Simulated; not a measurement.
Computed paths: Zn vacancy in spinel ZnGa2O4, charge state -2

Consider Zn vacancy in spinel ZnGa2O4, charge state -2. These are PBE, PAW (plane waves to 420 eV) values and carry that method's errors.

Cell of 56 host sites held at the relaxed PBE lattice; the Γ point alone; Fermi-Dirac width 0.01 eV, spin-restricted; finite-size errors left in. No zero-point or tunnelling terms. The charge state is imposed; whether it is stable for some Fermi level was not computed. Forms of the defect that were not tried may lie lower.

Barriers: single points on a 2×2×2 k-point mesh shifted by half a step at the bands' geometries.

| Route | Start site over the lowest site run (eV) | Hop (Å) | Forward barrier (eV) | Backward barrier (eV) | Neighbours at the start | Neighbours at the saddle | Saddle order | Forward, on the band's own sampling (eV) |
|---|---|---|---|---|---|---|---|---|
| a nearby Zn atom hops onto the vacant site | 0.00 | 3.60 | 0.73 | 0.73 | 3 O at 1.99, O at 2.02 Å | 3 O at 2.02, 3 O at 2.43 Å | not checked, on a symmetry element | 0.72 |

Paths come from nudged elastic bands with a climbing image.  A band can be held on a symmetry element, so unchecked saddle points there may be too high.
